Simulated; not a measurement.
The parent structure is TlBr in the CsCl type structure (space group Pm-3m, No. 221; a = 4.053 Å).

The other end (x = 1) is SbBr in the CsCl type structure (space group Pm-3m, No. 221; a hypothetical phase, not in the database extracts checked): 27.03 Å³/atom, gap zero; this end may not be an ambient phase.

The values are results of PBE (PAW, without spin-orbit coupling), earlier PAW set, not measurements.

Sb replaces a fraction x of Tl; each row is one arrangement (x, atoms in the cell, starting space group or random), fully relaxed.

One change was made to it. Results:

| quantity | base | after |
|---|---|---|
| mixing energy (to 0.01 eV only: unlike meshes or grids) (against an end that may be hypothetical) | – | -0.22 eV/atom |
| deviation of the volume from the linear (Vegard-type) interpolation | – | +17.9 % |
| band gap | 2.00 eV | zero |

Question: Which of these changes matches the shifts?
A) x(Sb) = 0.75, 8 atoms, P4/mmm
B) x(Sb) = 0.5, 8 atoms, Pmma
C) x(Sb) = 0.5, 8 atoms, R-3m
D) x(Sb) = 0.667, 6 atoms, P-3m1
E) x(Sb) = 0.75, 8 atoms, I4/mmm

Answer: D, x(Sb) = 0.667, 6 atoms, P-3m1. For comparison, the deviation of the volume from the linear in the other runs: x(Sb) = 0.5, 8 atoms, R-3m gives +16.2 %; x(Sb) = 0.75, 8 atoms, P4/mmm gives +8.5 %; x(Sb) = 0.75, 8 atoms, I4/mmm gives +23.3 %; x(Sb) = 0.5, 8 atoms, Pmma gives +33.3 %.

Each cell is one ordered arrangement of few atoms, which overstates ordering effects compared with a random alloy. Spin-orbit coupling, missing from the scalar runs, can matter with Sb and Tl. No phonon test of stability was made. The final runs are not spin-polarised. Under x(Sb) = 0.5, 8 atoms, Pmma the cell changed shape so far that it is another structure. The zero or small gap of TlSbBr2 can change with the level of theory.
